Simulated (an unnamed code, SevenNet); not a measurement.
For CoGe (C2/m, No. 12, 8 atoms in the cell; start mp-21237), the machine-learned potential SevenNet-l3i5 (trained on PBE and PBE+U data) gives:

| Quantity | Result |
|---|---|
| equilibrium volume per atom | 13.43 Å³/atom |
| formation enthalpy | -0.254 eV/atom |

What does LDA (plane waves, PAW; the unnamed code) give for the same quantities?


- equilibrium volume per atom: 12.48 Å³/atom (drops by 7.1 %)
- formation enthalpy: -0.333 eV/atom (moves by -0.079 eV/atom)

Changes are worked out from the printed values.

Unless a cell is named, each level is at its own relaxed cell (SevenNet-l3i5 13.43, LDA 12.48 Å³/atom).

The crystal itself was run without spin with LDA; a magnetic state was not tried in these runs.

Caveats: the relaxation could not lower the start's symmetry, so the cell can be a saddle point above a distorted one (SevenNet-l3i5, LDA). The unnamed code's density-functional and Hartree–Fock values are scalar-relativistic unless marked +SOC, with PAW data made under PBE.

A start named mp-… is a Materials Project structure, which need not be a measured phase.
